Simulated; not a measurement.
# Cu3N, pressure series

The parent structure is Cu₃N (space group Pm-3m, No. 221; a = 3.8269 Å).

Cell and atoms are relaxed at each pressure.

Calculations: DFT with PBE, PAW potentials and a 420 eV plane-wave cutoff, without spin-orbit coupling.

| variant | band gap | volume per atom |
|---|---|---|
| base | 0.22 eV | 14.01 Å³ |
| pressure −2 GPa | 0.28 eV | 14.26 Å³ |
| pressure −1 GPa | 0.25 eV | 14.13 Å³ |
| pressure 0.3 GPa | 0.22 eV | 13.98 Å³ |
| pressure 0.7 GPa | 0.20 eV | 13.93 Å³ |
| pressure 7.5 GPa | zero | 13.24 Å³ |
| pressure 10 GPa | zero | 13.03 Å³ |

The mesh was chosen for an insulator and is coarse for the gapless case. Load acts through the strain it causes; cell and atoms are relaxed under it. No phonon test of stability was made. Competing high-pressure phases were not computed. All final runs are without spin polarisation. Gaps under 0.05 eV, about the width of the smearing, are given as zero. A zero or small gap of Cu3N can be the functional's error rather than a property of the material.
